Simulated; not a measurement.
Take a 15-atom supercell of Bi₂Se₃ in the Bi2Te3 type structure (space group R-3m, No. 166) at its relaxed geometry as the base.

```xyz
15
Lattice="2.0723 1.1964 9.7553 -6.2169 3.5893 0.0000 0.0000 -7.1787 0.0000" Properties=species:S:1:pos:R:3 pbc="T T T"
Bi    -4.1446     2.3929     1.9330
Bi     0.0000    -4.7858     1.9330
Bi    -2.0723    -1.1964     1.9330
Bi    -4.1446     2.3929     7.8222
Bi     0.0000    -4.7858     7.8222
Bi    -2.0723    -1.1964     7.8222
Se    -2.0723    -3.5893     0.0000
Se    -4.1446     0.0000     0.0000
Se     0.0000     0.0000     0.0000
Se    -2.0723    -3.5893     6.2688
Se    -4.1446     0.0000     6.2688
Se     0.0000     0.0000     6.2688
Se     0.0000    -2.3929     3.4865
Se    -2.0723     1.1964     3.4865
Se    -4.1446    -2.3929     3.4865
```

Level of theory: r2SCAN+rVV10/PAW, without spin-orbit coupling.

Before the change:

```
Property   Result
--------  -------
Pressure  0.0 GPa
```

Now apply this change: one H atom is added in an open site inside a quintuple layer, between the central Se layer (z = 0) and the Bi layer above it, starting 2.44 Å from the nearest host atom, atoms relaxed at fixed cell, starting from a slightly rattled geometry.

Q: Predict the new largest displacement of a host atom from its site in the perfect cell, final site of the added atom and pressure.

A: The largest displacement of a host atom from its site in the perfect cell amounts to 0.41 Å; the final site of the added atom amounts to 1 Se at 1.55 Å and 1 Bi at 2.27 Å (bent); the pressure goes from zero to 1.3 GPa.

In so small a cell the defect repeats every few ångströms: this is an ordered compound, not a dilute defect. A case with no gap was solved on a k-mesh chosen for an insulator, which is coarse for it. Seeded moments were not kept for H interstitial (started 2.44 Å from the nearest host atom). The defect cell is spin-polarised and ends with 0.0 μB.
